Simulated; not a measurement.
Step by step: formation energy of KC16 (Cm) from the elements

Subject: the formation energy of KC16 (Cm) from the elements. Reaction: K (bcc) + 16 C (graphite) → KC16 (Cm). A negative value means that the right-hand side lies lower. The value is per atom of the solid.

KC16 (Cm), 17 atoms in the cell; this is a structure built by hand that this text hasn't matched to a measured one. Conventional cell: a = 8.578 Å, b = 4.952 Å, c = 8.836 Å, α = 90.00°, β = 99.23°, γ = 90.00°.

Method: PAW, neutral cells at 0 K with nuclei at rest, on structures from PBE+D3(BJ). The program runs with its default PAW set. Other levels take these structures. The lattices are those relaxed with PBE+D3(BJ), so at other levels the solids can be strained. Larger cells are relaxed on a coarser mesh till forces fall under 0.03 eV/Å, which some starts already meet. A dispersion term (D3(BJ), or D4 for r2SCAN) was computed beside these levels and is taken off wherever the name lacks it.

Total energies of the cells in eV, at zero smearing width. They compare only within one column; the weights balance every element.

```json
[
 {"cell": "KC16 (Cm)", "atoms": "17", "weight": "+1", "PBE": "-5553.13034"},
 {"cell": "K (bcc)", "atoms": "1", "weight": "−1", "PBE": "-1537.78074"},
 {"cell": "C (graphite)", "atoms": "4", "weight": "−4", "PBE": "-1003.71719"}
]
```

PBE: (-5553.13034) − (-1537.78074) − 4 × (-1003.71719) = -0.481 eV; dividing by 17 atoms gives -0.03 eV/atom.

What follows from the PBE value: A formula unit of KC16 has 17 atoms, so it forms with -0.0283 × 17 = -0.481 eV, or -46.4 kJ/mol at 96.485 kJ/mol per eV. Plain PBE lacks the dispersion that holds graphite's layers together, and intercalation pushes layers apart. Leaving out D3(BJ) thus makes KC16 look much more stable against graphite than PBE+D3(BJ) does, so this value alone doesn't show that KC16 forms.
